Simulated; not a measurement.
Cell of (SrTiO3)8/(SrZrO3)1 cubic perovskite (001) superlattice on SrTiO3 (SrZrO3 held in this type, which need not be the stable form; untilted and non-polar, as the cell's symmetry holds it, where a distortion can lie lower), relaxed at this level with a, b, angles of the cell held:

```
CELL_PARAMETERS angstrom
      3.93647     0.00000     0.00000
      0.00000     3.93647     0.00000
      0.00000     0.00000    35.79882
ATOMIC_POSITIONS crystal
  Sr 0.00000 0.00000 0.00061
  O  0.50000 0.50000 0.99985
  Ti 0.50000 0.50000 0.05442
  O  0.50000 0.00000 0.05457
  O  0.00000 0.50000 0.05457
  Sr 0.00000 0.00000 0.10999
  O  0.50000 0.50000 0.10972
  Ti 0.50000 0.50000 0.16463
  O  0.50000 0.00000 0.16468
  O  0.00000 0.50000 0.16468
  Sr 0.00000 0.00000 0.21974
  O  0.50000 0.50000 0.21968
  Ti 0.50000 0.50000 0.27465
  O  0.50000 0.00000 0.27465
  O  0.00000 0.50000 0.27465
  Sr 0.00000 0.00000 0.32965
  O  0.50000 0.50000 0.32964
  Ti 0.50000 0.50000 0.38462
  O  0.50000 0.00000 0.38462
  O  0.00000 0.50000 0.38462
  Sr 0.00000 0.00000 0.43960
  O  0.50000 0.50000 0.43960
  Ti 0.50000 0.50000 0.49458
  O  0.50000 0.00000 0.49458
  O  0.00000 0.50000 0.49458
  Sr 0.00000 0.00000 0.54955
  O  0.50000 0.50000 0.54956
  Ti 0.50000 0.50000 0.60455
  O  0.50000 0.00000 0.60454
  O  0.00000 0.50000 0.60454
  Sr 0.00000 0.00000 0.65946
  O  0.50000 0.50000 0.65951
  Ti 0.50000 0.50000 0.71456
  O  0.50000 0.00000 0.71452
  O  0.00000 0.50000 0.71452
  Sr 0.00000 0.00000 0.76920
  O  0.50000 0.50000 0.76947
  Ti 0.50000 0.50000 0.82477
  O  0.50000 0.00000 0.82463
  O  0.00000 0.50000 0.82463
  Sr 0.00000 0.00000 0.87859
  O  0.50000 0.50000 0.87934
  Zr 0.50000 0.50000 0.93960
  O  0.50000 0.00000 0.93960
  O  0.00000 0.50000 0.93960
```

Method: PBE (plane waves to 420 eV, PAW). No spin–orbit coupling; the runs are not spin-polarised. Its k-point mesh 6×6×1, Fermi–Dirac width 0.01 eV.

**Question.** Give the plane-averaged electrostatic potential energy of an electron along the normal (the smooth PAW potential), about its mean over the cell.

**Answer.** 
| z (Å) | V (eV) |
|---|---|
| 0.000 | -9.70 |
| 0.597 | 1.87 |
| 1.193 | 5.35 |
| 1.790 | -4.29 |
| 2.387 | -0.04 |
| 2.983 | 6.52 |
| 3.580 | -4.06 |
| 4.177 | -6.82 |
| 4.773 | 5.92 |
| 5.370 | 1.79 |
| 6.116 | -3.52 |
| 6.712 | 6.05 |
| 7.309 | 1.41 |
| 7.906 | -9.46 |
| 8.502 | 3.28 |
| 9.099 | 5.37 |
| 9.696 | -4.41 |
| 10.292 | 0.49 |
| 10.889 | 6.35 |
| 11.485 | -5.08 |
| 12.082 | -5.91 |
| 12.679 | 6.21 |
| 13.275 | 1.17 |
| 13.872 | -4.65 |
| 14.469 | 4.99 |
| 15.065 | 3.98 |
| 15.662 | -9.26 |
| 16.259 | 0.48 |
| 16.855 | 6.20 |
| 17.452 | -3.07 |
| 18.198 | 1.15 |
| 18.794 | 6.22 |
| 19.391 | -5.89 |
| 19.988 | -5.10 |
| 20.584 | 6.35 |
| 21.181 | 0.51 |
| 21.778 | -4.42 |
| 22.374 | 5.36 |
| 22.971 | 3.30 |
| 23.568 | -9.46 |
| 24.164 | 1.39 |
| 24.761 | 6.06 |
| 25.358 | -3.51 |
| 25.954 | -1.16 |
| 26.551 | 6.39 |
| 27.147 | -3.12 |
| 27.744 | -7.54 |
| 28.341 | 5.74 |
| 28.937 | 3.07 |
| 29.534 | -5.06 |
| 30.280 | 5.34 |
| 30.876 | 1.90 |
| 31.473 | -9.70 |
| 32.070 | 2.47 |
| 32.666 | 6.42 |
| 33.263 | -3.73 |
| 33.860 | -6.72 |
| 34.456 | 5.53 |
| 35.053 | 5.14 |
| 35.650 | -8.42 |
